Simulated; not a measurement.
# Response to strain in KI

The parent structure is KI in the rock salt structure (space group Fm-3m, No. 225; a = 7.182 Å). Axes: x, y, z lie along the cube axes.

Strains are applied to the cell and any free atomic positions relax.

Computed with PBE, PAW, 420 eV (without spin-orbit coupling).

| change | volume per atom | band gap | electron mass |
|---|---|---|---|
| base | 46.32 Å³ | 3.86 eV | 0.34 mₑ (at Γ) |
| uniaxial strain ε_zz = −3.00 % | 44.93 Å³ | 3.92 eV | 0.35 mₑ along z, 0.33 mₑ across (at Γ) |
| uniaxial strain ε_zz = −2.50 % | 45.16 Å³ | 3.91 eV | – |
| uniaxial strain ε_zz = −2.00 % | 45.39 Å³ | 3.90 eV | 0.34 mₑ (at Γ) |
| uniaxial strain ε_zz = −1.50 % | 45.62 Å³ | 3.89 eV | 0.34 mₑ (at Γ) |
| uniaxial strain ε_zz = −1.00 % | 45.85 Å³ | 3.88 eV | 0.34 mₑ (at Γ) |
| uniaxial strain ε_zz = −0.50 % | 46.08 Å³ | 3.87 eV | 0.34 mₑ (at Γ) |
| uniaxial strain ε_zz = +2.00 % | 47.24 Å³ | 3.81 eV | 0.34 mₑ (at Γ) |
| uniaxial strain ε_zz = +2.50 % | 47.47 Å³ | 3.80 eV | 0.34 mₑ (at Γ) |
| uniaxial strain ε_zz = +3.00 % | 47.70 Å³ | 3.79 eV | – |

With I present, leaving out spin-orbit coupling can change the band edges. Masses are band curvatures over ±0.01 Å⁻¹ around the edge. Stability against distortions was not tested.
